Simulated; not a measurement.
Effect of biaxial strain −1.80 %, plane normal [001], relaxed out of plane on BN

Take BN (space group P6_3/mmc, No. 194; a = 2.506 Å, c = 6.615 Å; layered, stacked along the Cartesian z axis) as the base. Axes: x lies along a and z along c of the hexagonal cell.

Perturbation: compressive biaxial strain of 1.80 % in the plane normal to [001], as in epitaxy on a mismatched substrate; the out-of-plane cell vector and the atoms relax.

The values are results of plane-wave PAW DFT at the PBE-D3(BJ) level (unnamed code 420 eV), no SOC, not measurements. Γ-centred 15×15×5 mesh, Fermi–Dirac width 0.05 eV.

| quantity | base | changed | shift |
|---|---|---|---|
| volume per atom | 9.00 Å³ | 8.65 Å³ | -0.35 Å³ |
| shortest interatomic distance | 144.7 pm | 142.1 pm | -2.6 pm |
| pressure (mean of the normal stresses, compression positive) | 0.00 GPa | 14.20 GPa | +14.20 GPa |
| band gap | 4.24 eV | 4.33 eV | +0.09 eV |
| gap character | indirect, k = (0.267, 1/3, 0) in the run's primitive reciprocal basis → M | indirect, from the same k-point as in the base → M | – |
| smallest direct gap | 4.64 eV | 4.78 eV | +0.14 eV |
| width of the top valence band | 3.22 eV | 3.55 eV | +0.33 eV |
| out-of-plane strain | – | -0.29 % | – |
| ratio −ε⊥/ε∥ | – | -0.16 | – |
| mean in-plane stress (compression positive) | – | +21.3 GPa | – |

Final structure (turned so that z lies along the plane normal):

```xyz
4
Lattice="2.4613 0.0000 0.0000 1.2307 2.1316 0.0000 0.0000 0.0000 6.5956" Properties=species:S:1:pos:R:3 pbc="T T T"
B      2.4613     1.4210     4.9467
B      1.2307     0.7105     1.6489
N      1.2307     0.7105     4.9467
N      2.4613     1.4210     1.6489
```

Gaps are read on the SCF mesh and a high-symmetry path. Stability against distortions was not tested.
